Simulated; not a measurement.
Take MoS2 in the 2H-MoS2 type structure (space group P6_3/mmc, No. 194; a = 3.109 Å, c = 11.709 Å; layered, stacked along the Cartesian z axis) as the base.

One thing is altered: every lattice vector is stretched by 2.55 %; the atoms relax in the strained cell.

Levels (PAW): PBEsol-D3(BJ) (420 eV, scalar-relativistic without spin-orbit coupling); PBEsol+SOC (420 eV, with spin-orbit coupling).

The geometry is relaxed with PBEsol-D3(BJ).

| Item | Result |
|---|---|
| PBEsol-D3(BJ) electron mass | 0.54, 0.58, 0.80 mₑ (off the special points) |
| PBEsol-D3(BJ) lowest conduction level above the VBM at special points | K 0.71 eV; H 0.71 eV; M 1.31 eV; L 1.33 eV |
| PBEsol-D3(BJ) hole mass | 0.52, 0.52, 1.2 mₑ (at Γ) |
| PBEsol-D3(BJ) smallest direct gap | 1.55 eV |

**Question.** How does going to PBEsol+SOC change the electron mass, lowest conduction level above the VBM at special points, hole mass and smallest direct gap?

**Answer.** The electron mass (principal values) changes from 0.54, 0.58, 0.80 mₑ (off the special points) to 0.54, 0.59, 0.80 mₑ (off the special points); the lowest conduction level above the VBM at special points changes from K 0.71 eV; H 0.71 eV; M 1.31 eV; L 1.33 eV to K 0.71 eV; H 0.71 eV; M 1.30 eV; L 1.32 eV; the hole mass (principal values) changes from 0.52, 0.52, 1.2 mₑ (at Γ) to 0.52, 0.52, 1.15 mₑ (at Γ), no change beyond rounding; the smallest direct gap drops by 0.03 eV to 1.52 eV.

Single points use the geometry relaxed with PBEsol-D3(BJ). Differences between runs with and without spin-orbit coupling are approximate. Effective masses come from finite differences of ±0.01 Å⁻¹. Relaxations started from symmetric cells, and stability against distortions was not tested. No dispersion term is included in some or all runs, though the crystal is layered or molecular.
